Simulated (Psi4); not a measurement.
Psi4 1.11, CCSD(T)/cc-pvdz, cc_type df, scf_type df, freeze_core True: thiourea (NC(N)=S), 8 atoms. The geometry is a generated start, not checked to be a minimum at this level.

| Property | Value |
|---|---|
| task | energy |
| method | ccsd(t) |
| basis | cc-pvdz |
| memory | 32 GB |
| freeze_core | true |
| guess | auto, which took SAD (default) |
| diis_max_vecs | 10 (default) |
| scf_initial_accelerator | adiis (default) |
| e_convergence | 1e-08 (default) |
| d_convergence | 1e-08 (default) |
| basis functions | 80 |

Hardware: AMD EPYC (Zen 5), 96 cores on 1 socket, no SMT, 12 L3 cache groups.

Times are wall-clock medians of two to five runs, from launch to exit, with nothing else on the machine. Unless noted, each process is bound to its own block of adjacent cores. The build: conda-forge: OpenMP (LLVM), MKL, Libint2; another build can shift the numbers. Scratch files lie in a memory file system.

First run (32 threads, cc_type = df, scf_type = df, qc_module = not set):

```
Wall Time:        3.17 seconds

                                                       Time (seconds)
Module                                       User      System        Wall        Calls
Libint2ERI::Libint2ERI              :      4.667u      0.133s      0.100w     68 calls
JK: (A|Q)^-1/2                      :      1.033u      0.083s      0.023w      1 calls
HF: Form core H                     :      1.067u      0.033s      0.022w      1 calls
HF: Guess                           :     13.950u      1.700s      0.310w      1 calls
SAD Guess                           :     13.933u      1.700s      0.310w      1 calls
HF: Form G                          :      0.850u      0.017s      0.017w     13 calls
HF: DIIS                            :      7.333u      0.167s      0.145w     12 calls
FNOCC: CC energy                    :     80.283u      2.033s      1.544w      1 calls
FNOCC: CCSD                         :     75.583u      1.633s      1.448w      1 calls
FNOCC: Vabcd1                       :     14.500u      0.150s      0.275w     16 calls
FNOCC: triples                      :      4.050u      0.400s      0.083w      1 calls
```

Second run:

```
Wall Time:        4.60 seconds

                                                       Time (seconds)
Module                                       User      System        Wall        Calls
Libint2ERI::Libint2ERI              :      3.617u      0.167s      0.115w      4 calls
CD: cholesky decomposition          :     10.133u      0.167s      1.611w      1 calls
HF: Form core H                     :      1.067u      0.033s      0.023w      1 calls
HF: Guess                           :     12.850u      1.817s      0.288w      1 calls
SAD Guess                           :     12.817u      1.817s      0.288w      1 calls
HF: DIIS                            :      7.283u      0.217s      0.143w     12 calls
FNOCC: CC energy                    :     81.167u      1.933s      1.558w      1 calls
FNOCC: CCSD                         :     76.400u      1.600s      1.463w      1 calls
FNOCC: Vabcd1                       :     15.850u      0.150s      0.300w     16 calls
FNOCC: triples                      :      4.100u      0.317s      0.083w      1 calls
```

### Question
Both blocks come from the same system on the same machine. Which change was made from the first run to the second?
(A) qc_module = occ
(B) cc_type = conv, scf_type = pk, qc_module = fnocc
(C) cc_type = conv, scf_type = pk, qc_module = ccenergy
(D) cc_type = cd, scf_type = cd

### Answer
D, cc_type = cd, scf_type = cd. The largest move is in set-up of the integrals (fitting, PK, Cholesky): 0.13 s to 1.7 s. What the program resolved moves too: JK builder from DiskDFJK to CDJK. The other changes gave 9.4 s (cc_type = conv, scf_type = pk, qc_module = ccenergy), 7.9 s (cc_type = conv, scf_type = pk, qc_module = fnocc), 3.6 s (qc_module = occ), against 5.0 s here and 3.6 s at first.
